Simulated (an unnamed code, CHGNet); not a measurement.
# α-quartz-type GeO2 (metastable phase): properties by level of theory

Reference values: lattice constant a 4.987 Å (measured, temperature not stated, no zero-point or thermal correction; as tabulated in Saito and Ono (2011), arXiv:1008.4998); lattice parameter c 5.652 Å (measured, temperature not stated, no zero-point or thermal correction; as tabulated in Saito and Ono (2011), arXiv:1008.4998).

| level (code) | lattice parameter a (Å) | lattice parameter c (Å) |
|---|---|---|
| CHGNet 0.3.0 | 5.097 | 5.771 |
| LDA (unnamed code) | 4.890 | ? |
| PBE (unnamed code) | ? | 5.769 |
| RPBE (unnamed code) | 5.190 | 5.839 |
| PBE-D4 (unnamed code) | ? | 5.712 |
| rVV10 (unnamed code) | 4.987 | 5.744 |

**Question.** Complete the blanks.

**Answer.** 
- LDA (unnamed code), lattice parameter c (Å): 5.615
- PBE (unnamed code), lattice parameter a (Å): 5.092
- PBE-D4 (unnamed code), lattice parameter a (Å): 4.970

Differences from the reference values (errors of the level alone only where the reference is corrected to a static lattice):

```tsv
level	lattice constant a (%)	lattice parameter c (%)
CHGNet 0.3.0	+2.21	+2.11
LDA	-1.95	-0.65
PBE	+2.11	+2.07
RPBE	+4.07	+3.31
PBE-D4	-0.34	+1.06
rVV10	0.00	+1.63
```

Nearest: lattice constant a, not ranked (reference at room or unstated temperature); lattice parameter c, not ranked (reference at room or unstated temperature).

Machine-learned potentials (CHGNet 0.3.0) are trained on DFT data: a solid inside that data is no test of them.

Caveats: RPBE's cell is over a tenth larger in volume than the measured one: the level's own overestimate, as the relaxed crystal keeps the quartz structure (P3_221). The unnamed code's density-functional and Hartree–Fock values are scalar-relativistic unless marked +SOC, with PAW data made under PBE.

Differences are worked out from the printed values.

The computed numbers hold no vibrational or temperature effects.
